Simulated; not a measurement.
Relaxation of cell and atoms of In2O3 (Ia-3, 40 atoms in the cell) at several settings

```xyz
40
Lattice="-5.1091 5.1091 5.1091 5.1091 -5.1091 5.1091 5.1091 5.1091 -5.1091" Properties=species:S:1:pos:R:3 pbc="T T T"
In     2.5545     2.5545     2.5545
In    -2.5545     2.5545     2.5545
In     2.5545     2.5545    -2.5545
In     2.5545    -2.5545     2.5545
In     4.7668     0.0000     2.5545
In     0.3423     0.0000     7.6636
In     2.5545     4.7668     0.0000
In     7.6636     0.3423     0.0000
In     0.0000     2.5545     4.7668
In     0.0000     7.6636     0.3423
In     0.3423     5.1091     2.5545
In     4.7668     5.1091    -2.5545
In     2.5545     0.3423     5.1091
In    -2.5545     4.7668     5.1091
In     5.1091     2.5545     0.3423
In     5.1091    -2.5545     4.7668
O      3.9902     1.5624     3.9156
O      6.2280     3.5467     3.9156
O      1.1189     1.5624     6.3026
O     -1.1189     3.5467     6.3026
O      3.9156     3.9902     1.5624
O      3.9156     6.2280     3.5467
O      6.3026     1.1189     1.5624
O      6.3026    -1.1189     3.5467
O      1.5624     3.9156     3.9902
O      3.5467     3.9156     6.2280
O      1.5624     6.3026     1.1189
O      3.5467     6.3026    -1.1189
O      1.1189     3.5467     1.1935
O     -1.1189     1.5624     1.1935
O      3.9902     3.5467    -1.1935
O      6.2280     1.5624    -1.1935
O      1.1935     1.1189     3.5467
O      1.1935    -1.1189     1.5624
O     -1.1935     3.9902     3.5467
O     -1.1935     6.2280     1.5624
O      3.5467     1.1935     1.1189
O      1.5624     1.1935    -1.1189
O      3.5467    -1.1935     3.9902
O      1.5624    -1.1935     6.2280
```

Base: PBE, PAW files. Its settings: basis.ecutwfc = 420 eV; kpoints.mp_grid.grid = 3 3 3; hamiltonian.xc = pbe; hamiltonian.pseudopotentials = {kind: paw} (the program's default PAW files); scf.occupations.method = cold; scf.occupations.width = 0.05 eV. Starting volume 13.34 Å³ per atom.

Each line gives the change from the base single point and the result:

- hamiltonian.xc: pbe → pbesol; relax: default → cell and atoms [DFT, PBEsol, plane waves, PAW files made with PBE]: pressure -0.01 GPa; largest force (vector length) 0.003 eV/Å; final cell a = b = c = 8.800 Å, α = β = γ = 109.47°; final volume per atom 13.12 Å³; relaxation steps 6.
- hamiltonian.dispersion: default → d3bj; relax: default → cell and atoms [DFT, PBE-D3BJ, plane waves, PAW files]: pressure -0.02 GPa; largest force (vector length) 0.008 eV/Å; final cell a = 8.858 Å, b = 8.858 Å, c = 8.858 Å, α = 109.47°, β = 109.47°, γ = 109.47°; final volume per atom 13.38 Å³; relaxation steps 4.

The starting cell was generated: these elements placed on a structure prototype, without a prior relaxation; it need not be a known phase or ordering of this composition. Its lattice was rescaled by a random factor within 2.5 % of one. The program's pressure includes its estimate of the finite-basis (Pulay) stress.

Left out of this page: 1 run of the series outside the window shown, repeating another row's setting, or not comparable.

Keys are those of the program.
